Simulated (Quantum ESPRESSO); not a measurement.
A self-consistent single point of CdGe3 (P6_3/mmc, 8 atoms in the cell) with Quantum ESPRESSO.

Computed with PBEsol, GBRV 1.5 ultrasoft (PBESOL) pseudopotentials (plane waves; Quantum ESPRESSO).

The change in words: lattice scaled by 0.985; ecutwfc: 50 Ry → 30 Ry; ecutrho: 250 Ry → 150 Ry. Reference geometry:
```yaml
crystal:
  lattice:
    - [6.17484, 0.00000, 0.00000]
    - [-3.08742, 5.34757, 0.00000]
    - [0.00000, 0.00000, 5.01638]
  atoms:
    - { symbol: Cd, position: [0.66667, 0.33333, 0.25000] }
    - { symbol: Cd, position: [0.33333, 0.66667, 0.75000] }
    - { symbol: Ge, position: [0.32672, 0.16336, 0.75000] }
    - { symbol: Ge, position: [0.67328, 0.83664, 0.25000] }
    - { symbol: Ge, position: [0.16336, 0.32672, 0.25000] }
    - { symbol: Ge, position: [0.83664, 0.67328, 0.75000] }
    - { symbol: Ge, position: [0.83664, 0.16336, 0.75000] }
    - { symbol: Ge, position: [0.16336, 0.83664, 0.25000] }
```

Reference input (self-consistent single point, DFT, PBEsol, plane waves, GBRV 1.5 ultrasoft (PBESOL) pseudopotentials): ecutwfc = 50 Ry; ecutrho = 250 Ry; occupations = smearing; smearing = gauss; degauss = 0.0073499 Ry; potentials = {Cd: cd_pbesol_v1.uspp.F.UPF, Ge: ge_pbesol_v1.4.uspp.F.UPF}; K_POINTS = automatic 4 4 4 0 0 0; conv_thr = 1e-09 Ry; mixing_beta = 0.7. This run's input differs from it in these lines:

```diff
@@ -10,8 +10,8 @@
   ibrav = 4,
-  celldm(1) = 11.6687561314,
-  celldm(3) = 0.812390303672,
+  celldm(1) = 11.4937238878,
+  celldm(3) = 0.812390318077,
   nat = 8,
   ntyp = 2,
-  ecutwfc = 50,
-  ecutrho = 250,
+  ecutwfc = 30,
+  ecutrho = 150,
   occupations = 'smearing',
```

The program printed (abridged):

```
     Self-consistent Calculation

     iteration #  1     ecut=    30.00 Ry     beta= 0.70

     Threshold (ethr) on eigenvalues was too large:
     Diagonalizing with lowered threshold

     negative rho (up, down):  3.916E-02 0.000E+00

     total energy              =   -1507.73018831 Ry
     estimated scf accuracy    <       0.32507146 Ry

     iteration #  2     ecut=    30.00 Ry     beta= 0.70

     negative rho (up, down):  3.879E-02 0.000E+00

     total energy              =   -1507.80716114 Ry
     estimated scf accuracy    <       0.17444418 Ry

     iteration #  3     ecut=    30.00 Ry     beta= 0.70

     negative rho (up, down):  3.909E-02 0.000E+00

     total energy              =   -1507.85447758 Ry
     estimated scf accuracy    <       0.02161616 Ry

   [... 4 blocks of this kind left out ...]

     iteration #  8     ecut=    30.00 Ry     beta= 0.70

     negative rho (up, down):  3.936E-02 0.000E+00

     total energy              =   -1507.85869341 Ry
     estimated scf accuracy    <          8.7E-09 Ry

     iteration #  9     ecut=    30.00 Ry     beta= 0.70

     negative rho (up, down):  3.936E-02 0.000E+00
     End of self-consistent calculation

     the Fermi energy is    10.9556 ev

!    total energy              =   -1507.85869341 Ry
     estimated scf accuracy    <          4.3E-10 Ry
     smearing contrib. (-TS)   =      -0.00206262 Ry
     internal energy E=F+TS    =   -1507.85663079 Ry

     convergence has been achieved in   9 iterations

     negative rho (up, down):  3.936E-02 0.000E+00

     Forces acting on atoms (cartesian axes, Ry/au):

     atom    1 type  1   force =     0.00000000   -0.00000000    0.00000000
     atom    2 type  1   force =    -0.00000000    0.00000000    0.00000000
     atom    3 type  2   force =    -0.00399051   -0.00230392    0.00000000
     atom    4 type  2   force =     0.00399051    0.00230392   -0.00000000
     atom    5 type  2   force =     0.00000000   -0.00460784    0.00000000
   [... lines left out ...]
     Total force =     0.011287     Total SCF correction =     0.000024
   [... lines left out ...]

     negative rho (up, down):  3.936E-02 0.000E+00
          total   stress  (Ry/bohr**3)                   (kbar)     P=     -133.36
  -0.00088019  -0.00000000   0.00000000         -129.48       -0.00        0.00
  -0.00000000  -0.00088019   0.00000000           -0.00     -129.48        0.00
   0.00000000   0.00000000  -0.00095936            0.00        0.00     -141.13

   JOB DONE.
```

The run converged in 9 iterations. Against the reference run the free energy goes up by 167 meV/atom, the pressure goes from -3.88 to -13.34 GPa and the largest force hardly changes (0.116 to 0.118 eV/Å). Compression alone would raise the pressure: its fall here is an artefact of the low 30 Ry cutoff (Pulay stress from the incomplete basis). The energy difference also contains this basis-set error, so neither change shows the effect of compression.

The starting cell comes from a database of computed structures (which also holds hypothetical and non-ambient phases and stackings), without a prior relaxation at this level. For this run, on top of that: lattice scaled by 0.985.

Cost on one core of a shared machine: roughly 2 min.
